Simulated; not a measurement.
Ca, response to strain

Start from Ca in the fcc (Cu type) structure (space group Fm-3m, No. 225; a = 5.456 Å; relaxed with 0.1 eV smearing). Axes: x, y, z lie along the cube axes.

Strains are applied to the cell and any free atomic positions relax; under biaxial strain the out-of-plane vector relaxes too; under stress the whole cell relaxes.

Levels (PAW): PBEsol (420 eV, spin-orbit coupling left out); r2SCAN (500 eV, no spin-orbit coupling).

Pressures by level, all at the geometries relaxed with PBEsol:

```csv
case,PBEsol,r2SCAN
base,0.0 GPa,1.2 GPa
"biaxial strain +1.30 %, plane normal [001], relaxed out of plane",-0.1 GPa,1.0 GPa
isotropic strain −3.17 %,2.0 GPa,3.6 GPa
isotropic strain −0.35 %,0.2 GPa,1.4 GPa
"uniaxial stress, 2 GPa tension along z",-0.7 GPa,0.4 GPa
tensor shear ε_yz = −0.58 %,0.0 GPa,1.2 GPa
```

Single points use the geometry relaxed with PBEsol. Their cutoffs differ, which shifts pressures a little. Stability under load was not tested beyond the relaxation.
